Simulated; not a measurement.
Response to strain in AlRu

The parent structure is AlRu in the CsCl type structure (space group Pm-3m, No. 221; a = 2.955 Å; relaxed with 0.1 eV smearing). Axes: x, y, z lie along the cube axes.

Strains are applied to the cell and any free atomic positions relax; under biaxial strain the out-of-plane vector relaxes too.

All numbers come from LDA, PAW, 420 eV (scalar-relativistic without spin-orbit coupling).

Candidates:
(a) biaxial strain +1.67 %, plane normal [111], relaxed out of plane
(b) biaxial strain +0.42 %, plane normal [111], relaxed out of plane
(c) biaxial strain +0.83 %, plane normal [111], relaxed out of plane
(d) biaxial strain +2.08 %, plane normal [111], relaxed out of plane
(e) biaxial strain +1.25 %, plane normal [111], relaxed out of plane

Notes on the quantities. energy relative to the base: free energy F.

Question: Order them by energy relative to the base, highest first.

Answer: (d) biaxial strain +2.08 %, plane normal [111], relaxed out of plane (+16 meV/atom), (a) biaxial strain +1.67 %, plane normal [111], relaxed out of plane (+10 meV/atom), (e) biaxial strain +1.25 %, plane normal [111], relaxed out of plane (+5.7 meV/atom), (c) biaxial strain +0.83 %, plane normal [111], relaxed out of plane (+2.5 meV/atom), (b) biaxial strain +0.42 %, plane normal [111], relaxed out of plane (+0.7 meV/atom)

Whether these cells are dynamically stable was not tested. The final runs are not spin-polarised.
